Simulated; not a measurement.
```
GaNi7N
1.0
    6.41409     0.00000     0.00000
   -3.20705     5.55477     0.00000
    0.00000     0.00000    27.12800
Ga N Ni
4 4 28
Direct
  0.16630   0.35272   0.34346
  0.18642   0.83370   0.34346
  0.66667   0.33333   0.35058
  0.64728   0.81358   0.34346
  0.32781   0.17320   0.34524
  0.33333   0.66667   0.31706
  0.82680   0.15461   0.34524
  0.84539   0.67219   0.34524
  0.37824   0.90157   0.43165
  0.25144   0.18912   0.42103
  0.52333   0.62176   0.43165
  0.81088   0.06232   0.42103
  0.66667   0.33333   0.43804
  0.93768   0.74856   0.42103
  0.09843   0.47667   0.43165
  0.13853   0.71336   0.50377
  0.00000   0.00000   0.49751
  0.28664   0.42517   0.50377
  0.57483   0.86147   0.50377
  0.42370   0.13997   0.50612
  0.71627   0.57630   0.50612
  0.86003   0.28373   0.50612
  0.19048   0.95238   0.57858
  0.04762   0.23810   0.57858
  0.33333   0.66667   0.57843
  0.61905   0.09524   0.57961
  0.47619   0.38095   0.57961
  0.76190   0.80952   0.57858
  0.90476   0.52381   0.57961
  0.38095   0.90476   0.65340
  0.23810   0.19048   0.65353
  0.52381   0.61905   0.65340
  0.80952   0.04762   0.65353
  0.66667   0.33333   0.65425
  0.95238   0.76190   0.65353
  0.09524   0.47619   0.65340
```
Starting moments (μB, in the order of the record's atoms Ga Ga Ga Ga N N N N Ni Ni Ni Ni Ni Ni Ni Ni Ni Ni Ni Ni Ni Ni Ni Ni Ni Ni Ni Ni Ni Ni Ni Ni Ni Ni Ni Ni): 0.0 0.0 0.0 0.0 0.0 0.0 0.0 0.0 0.7 0.7 0.7 0.7 0.7 0.7 0.7 0.7 0.7 0.7 0.7 0.7 0.7 0.7 0.7 0.7 0.7 0.7 0.7 0.7 0.7 0.7 0.7 0.7 0.7 0.7 0.7 0.7.

Level of theory: PBE+D3(BJ) (plane waves to 420 eV, PAW). Spin–orbit coupling is left out. Its k-point mesh 6×6×1, Fermi–Dirac width 0.05 eV. A dipole correction is on.

Question: Name the layers and their stacking, and give its binding and band alignment.

Answer: Ni-slab (√7×√7) on GaN-ML (2×2), started at antiparallel, shifted by (1/3,2/3) (GaN-ML a predicted or substrate-bound sheet, here bound to the nickel; layers strained to one cell; started ferromagnetic); the local minimum reached from a spacing of 2.1 Å, and another start can end elsewhere.
| Item | Result |
|---|---|
| step of the vacuum level across the stack (top less bottom) | +0.70 eV |
| in-plane strain of Ni-slab against the same thin slab relaxed alone | -0.5 % |
| interaction energy of the frozen layers | -135.8 meV/Å² |
| interaction energy without the D3 term at this geometry | -84.0 meV/Å² |
| work functions of the lower and upper faces | 4.44 and 5.14 eV |
| estimate of the barrier from a rigid shift of the sheet's edges | withheld, since binding this strong or this close can mix the sheet's bands with the metal's |
| work function of the free Ni-slab face | 5.10 eV |
| electron barrier by the Schottky–Mott rule, from the layers frozen as in the stack | 1.85 eV, more than the frozen sheet's PBE gap of 1.71 eV, so the rule puts the Fermi level below the sheet's valence-band edge; it leaves out the strong bonding at this contact |
